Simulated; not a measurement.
The parent structure is MgTe in the wurtzite structure (space group P6_3mc, No. 186; a = 4.576 Å, c = 7.457 Å).

Level of theory: r2SCAN, no spin-orbit coupling.

Carriers are added at fixed cell with a uniform background; the Fermi–Dirac width is that of 300 K.

One change was made to it. Results:

The Fermi level relative to the doped band's edge (positive inside the band; to 0.05 eV) is +0.25 eV; the gap between the host's bands increases by 0.12 eV, from 3.16 eV to 3.28 eV; the gap character stays direct at Γ.

**Question.** What was done to the base?
A. electrons 5.0×10^21 cm⁻³
B. holes 1.0×10^21 cm⁻³
C. holes 3.0×10^21 cm⁻³

**Answer.** C, holes 3.0×10^21 cm⁻³. For comparison, the gap between the host's bands in the other runs: holes 1.0×10^21 cm⁻³ gives 3.20 eV; electrons 5.0×10^21 cm⁻³ gives 3.05 eV.

Charged cell with a jellium background: band edges are those of the host's band count, energies are not comparable with the neutral cell, and many-body gap narrowing is missing. With Te present, leaving out spin-orbit coupling can change the band edges. Whether these cells are dynamically stable was not tested.
